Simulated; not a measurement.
We consider L1₀ (CuAu-type) TiAl, described by r²SCAN+rVV10 (plane waves, PAW).

Numerical settings: plane-wave cutoff 600 eV, 22×22×16 k mesh (along the axes of the cell as run), Fermi–Dirac smearing 0.042 eV (set by the program), no spin polarisation, scalar-relativistic PAW data made under PBE.

Computed at the level's own relaxed cell.

```
CELL_PARAMETERS angstrom
      2.80656     0.00000     0.00000
      0.00000     2.80656     0.00000
      0.00000     0.00000     4.05499
ATOMIC_POSITIONS crystal
  Ti 0.00000 0.00000 0.00000
  Al 0.50000 0.50000 0.50000
```

**Question.** Give the elastic tensor (Voigt notation, GPa, ions relaxed, in the Cartesian axes of the cell as printed).

**Answer.** 
```
  213.8    66.8    88.7     0.0     0.0     0.0
   66.8   213.8    88.7     0.0     0.0     0.0
   88.7    88.7   187.5     0.0     0.0     0.0
    0.0     0.0     0.0   126.6     0.0     0.0
    0.0     0.0     0.0     0.0   126.6     0.0
    0.0     0.0     0.0     0.0     0.0    51.2
```

Measured, for comparison: elastic constant C11 187 GPa, elastic constant C12 75 GPa, elastic constant C44 109 GPa, elastic constant C33 183 GPa, elastic constant C13 75 GPa, elastic constant C66 81 GPa (0 K, extrapolated to 0 K, Ti-56 at.% Al crystal; axes of the face-centred tetragonal cell; as tabulated in Qi et al. (2023), arXiv:2305.11825). The in-plane axes of that face-centred cell run along the base diagonals of the cell printed here, so C11, C12 and C66 can be compared only after the tensor is rotated about c. C33, C13 and C44 are the same in both frames: the computed C33 is close to the measured one, while C13 and C44 lie above the measured values.

The computed numbers hold no vibrational or temperature effects.
